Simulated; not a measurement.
Voigt–Reuss–Hill bulk modulus of wurtzite BN (high-pressure phase) at several levels of theory

No measured value is used here.

```json
[
 {"level (code)": "LDA", "value (GPa)": "402", "cell (Å³/atom)": "5.76"},
 {"level (code)": "PBE", "value (GPa)": "372", "cell (Å³/atom)": "5.97"},
 {"level (code)": "PBEsol", "value (GPa)": "386", "cell (Å³/atom)": "5.88"},
 {"level (code)": "revPBE", "value (GPa)": "362", "cell (Å³/atom)": "6.04"},
 {"level (code)": "PBE-D3(BJ)", "value (GPa)": "381", "cell (Å³/atom)": "5.88"},
 {"level (code)": "r²SCAN+rVV10", "value (GPa)": "394", "cell (Å³/atom)": "5.88"},
 {"level (code)": "B3LYP (VWN-RPA form)", "value (GPa)": "385", "cell (Å³/atom)": "5.93"},
 {"level (code)": "LC-ωPBE", "value (GPa)": "418", "cell (Å³/atom)": "5.80"},
 {"level (code)": "PBE0", "value (GPa)": "404", "cell (Å³/atom)": "5.83"}
]
```

PBE-D3(BJ): the dispersion coefficients are held fixed in the derivatives. Each level is taken at its own relaxed cell. Cutoffs and k meshes differ between the levels. The program's density-functional and Hartree–Fock values are scalar-relativistic unless marked +SOC, with PAW data made under PBE.

The program is a quantum-chemistry and plane-wave code.
